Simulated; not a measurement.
Here is the system:

Host crystal: corundum, with a band gap (PBE, scalar-relativistic without spin-orbit coupling).

End structure of Cl on the 1x1 (0001) surface of corundum (cut with top plane Al), one in a 1x1 cell, started at the site 'top Al':

```yaml
crystal:
  lattice:
    - [4.80875, 0.00000, 0.00000]
    - [-2.40438, 4.16450, 0.00000]
    - [0.00000, 0.00000, 27.50000]
  atoms:
    - { symbol: Al, position: [0.66667, 0.33333, 0.37743] }
    - { symbol: O, position: [0.65631, 0.68187, 0.38078] }
    - { symbol: O, position: [0.31813, 0.97443, 0.38078] }
    - { symbol: O, position: [0.02557, 0.34369, 0.38078] }
    - { symbol: Al, position: [0.00000, 0.00000, 0.41229] }
    - { symbol: Al, position: [0.33333, 0.66667, 0.42276] }
    - { symbol: O, position: [0.31288, 0.31024, 0.45957] }
    - { symbol: O, position: [0.99736, 0.68712, 0.45957] }
    - { symbol: O, position: [0.68976, 0.00264, 0.45957] }
    - { symbol: Al, position: [0.66667, 0.33333, 0.49220] }
    - { symbol: Al, position: [0.00000, 0.00000, 0.50876] }
    - { symbol: O, position: [0.97633, 0.33488, 0.53964] }
    - { symbol: O, position: [0.66512, 0.64146, 0.53964] }
    - { symbol: O, position: [0.35854, 0.02367, 0.53964] }
    - { symbol: Al, position: [0.33333, 0.66667, 0.57692] }
    - { symbol: Al, position: [0.66667, 0.33333, 0.58751] }
    - { symbol: O, position: [0.65482, 0.98901, 0.61748] }
    - { symbol: O, position: [0.33420, 0.34518, 0.61748] }
    - { symbol: O, position: [0.01099, 0.66580, 0.61748] }
    - { symbol: Al, position: [0.00000, 0.00000, 0.64329] }
    - { symbol: Cl, position: [0.00000, 0.00000, 0.72092] }
```

Model: 21-atom slab, 6.7 Å thick at the start under the adsorbate (thin: gaps and levels are the slab's own), 6x6x1 mesh, Fermi-Dirac 0.01 eV, dipole correction, 9 atoms held, the rest relaxed; symmetry of the start imposed; spin-polarised, ending with about 1.0 μB a cell; orders that need a larger cell were not tried, no spin-orbit, no U, no dispersion correction. The slab shows no gap over 0.04 eV on its mesh. At the end it is bonded to Al. In PBE it is, or lies within 0.03 eV of, the lowest of the starts that converged.

A negative adsorption energy means that the adsorbate is more stable on the surface than in its reference.

Problem. Estimate the change of the step from the bottom to the top vacuum level, against the clean slab that PBE returns for this input.

Solution. 2.03 eV

Problem. Estimate the adsorption energy against ½ Cl2(g) that PBE returns for this input.

Solution. -0.30 eV

Problem. Estimate the work function of the top face that PBE returns for this input.

Solution. 8.29 eV
